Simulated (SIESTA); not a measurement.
Worked example: self-consistent single point of Li3N (P6/mmm, 4 atoms in the cell) in SIESTA.

Computed with GGA PBEsol, numerical atomic orbitals TZP, PseudoDojo PBEsol standard norm-conserving potentials (rewritten from UPF to PSML) run with SIESTA.

```yaml
crystal:
  lattice:
    - [3.57255, 0.00000, 0.00000]
    - [-1.78628, 3.09392, 0.00000]
    - [0.00000, 0.00000, 3.81494]
  atoms:
    - { symbol: Li, position: [0.00000, 0.00000, 0.50000] }
    - { symbol: Li, position: [0.33333, 0.66667, 0.00000] }
    - { symbol: Li, position: [0.66667, 0.33333, 0.00000] }
    - { symbol: N, position: [0.00000, 0.00000, 0.00000] }
```

Reference input (self-consistent single point, DFT, GGA PBE, numerical atomic orbitals TZP, PseudoDojo PBE standard norm-conserving potentials (rewritten from UPF to PSML)): XC.functional = GGA; XC.authors = PBE; potentials = PseudoDojo PBE standard; PAO.BasisSize = TZP; PAO.EnergyShift = 0.01 Ry; MeshCutoff = 400 Ry; kgrid.MonkhorstPack = 6 6 5; OccupationFunction = FD; ElectronicTemperature = 10 K; PAO.Polarization.NonPerturbative = true; MaxSCFIterations = 150; SCF.Mixer.Method = Pulay. This run's input differs from it in these lines:

```diff
@@ -1,2 +1,2 @@
-# files in the folder: Li.psml N.psml (PseudoDojo PBE standard)
+# files in the folder: Li.psml N.psml (PseudoDojo PBEsol standard)
 SystemName  Li3N
@@ -25,3 +25,3 @@
 XC.functional                GGA
-XC.authors                   PBE
+XC.authors                   PBEsol
 PAO.BasisSize                TZP
```

Output, abridged:

```
        iscf     Eharris(eV)        E_KS(eV)     FreeEng(eV)     dDmax    Ef(eV) dHmax(eV)
   scf:    1     -839.164327     -861.684659     -861.684659  0.989307 -9.172808 12.494802
   scf:    2     -868.066384     -866.144120     -866.144120  0.162563 -9.166661  1.607540
   scf:    3     -866.267530     -866.239240     -866.239240  0.033506 -9.061642  0.379318
   scf:    4     -866.269314     -866.257201     -866.257201  0.069363 -9.821856  0.238623
   scf:    5     -866.260498     -866.259050     -866.259050  0.002948 -9.822324  0.110275
   scf:    6     -866.260437     -866.259852     -866.259852  0.007271 -9.871993  0.037232
   scf:    7     -866.259924     -866.259905     -866.259905  0.001231 -9.863986  0.007128
   scf:    8     -866.259907     -866.259906     -866.259906  0.000683 -9.869551  0.000076
   scf:    9     -866.259906     -866.259906     -866.259906  0.000011 -9.869569  0.000055
SCF Convergence by DM+H criterion
max |DM_out - DM_in|         :     0.0000110344
max |H_out - H_in|      (eV) :     0.0000552744
SCF cycle converged after 9 iterations

Using DM_out to compute the final energy and forces

siesta: E_KS(eV) =             -866.2599

siesta: E_KS - E_eggbox =      -866.2599

siesta: Atomic forces (eV/Ang):
     1    0.000000    0.000000   -0.000000
     2    0.000000   -0.000000    0.000000
     3   -0.000000    0.000000    0.000000
     4    0.000000    0.000000    0.000000
   Tot    0.000000   -0.000000    0.000000
   Max    0.000000
   Res    0.000000    sqrt( Sum f_i^2 / 3N )
   Max    0.000000    constrained

Stress tensor Voigt[x,y,z,yz,xz,xy] (kbar):      -19.17      -19.00      -13.37       -0.00        0.00        0.14
(Free)E + p*V (eV/cell)     -865.8078
   [... lines left out ...]
siesta: FreeEng =      -866.259906
siesta: Cell volume =         42.167187 Ang**3
siesta:          17.17900042         17.17901394  kBar
   [... lines left out ...]
   4  5.593   1.399  -0.123   0.304   1.200   1.070   1.200  -0.283  -0.259
             -0.283   0.438   0.458   0.438   0.007   0.001   0.019   0.001

              0.007

mulliken: Qtot =       14.000

Mulliken Atomic Populations:
Atom #   charge [q] valence [e]  Species
     1     0.369927    2.630073  Li
     2     0.111325    2.888675  Li
     3     0.111325    2.888675  Li
     4    -0.592577    5.592577  N
 Total    -0.000000
```

The run converged in 9 iterations. Against the reference run the pressure goes from 3.01 to 1.72 GPa and the gap on the mesh goes from 1.249 to 1.222 eV.

The starting cell comes from a database of computed structures (which also holds hypothetical and non-ambient phases and stackings), without a prior relaxation at this level. Its lattice was rescaled by a random factor within 2.5 % of one. Values carry the incompleteness of an atom-centred basis.

Cost on one core of a shared machine: roughly 30 s.
